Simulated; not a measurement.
Given:

```yaml
crystal:
  lattice:
    - [4.69162, 0.00000, 0.00000]
    - [0.00000, 6.63495, 0.00000]
    - [0.00000, 0.00000, 22.03743]
  atoms:
    - { symbol: Sb, position: [0.75000, 0.50430, 0.32608] }
    - { symbol: In, position: [0.25000, 0.29906, 0.36711] }
    - { symbol: Sb, position: [0.25000, 0.97426, 0.45150] }
    - { symbol: In, position: [0.75000, 0.72238, 0.43901] }
    - { symbol: Sb, position: [0.75000, 0.47426, 0.54850] }
    - { symbol: In, position: [0.25000, 0.22238, 0.56099] }
    - { symbol: Sb, position: [0.25000, 0.00430, 0.67392] }
    - { symbol: In, position: [0.75000, 0.79906, 0.63289] }
```

No spin polarisation.

Computed with PBE (plane waves to 420 eV, PAW, scalar-relativistic without spin-orbit coupling), earlier PAW set. Γ-centred 10×7×1 mesh, Fermi–Dirac width 0.05 eV. The cell is a slab with vacuum along z.

What valence-band top at Γ (three highest levels, from the VBM) does the calculation give?

0.00, -0.43, -0.58 eV.

What gap character does the calculation give?

Direct at Γ.

Spin-orbit coupling, missing from the scalar runs, can matter with Sb. Whether these cells are dynamically stable was not tested. The cell was made from InSb in the zinc blende structure (space group F-43m, No. 216) by this change: a free-standing slab of 4 layers (8 atoms, 2 a layer) is cut normal to [110], with 15 Å of vacuum and the in-plane cell held at bulk.

The program is a code for electronic structure.
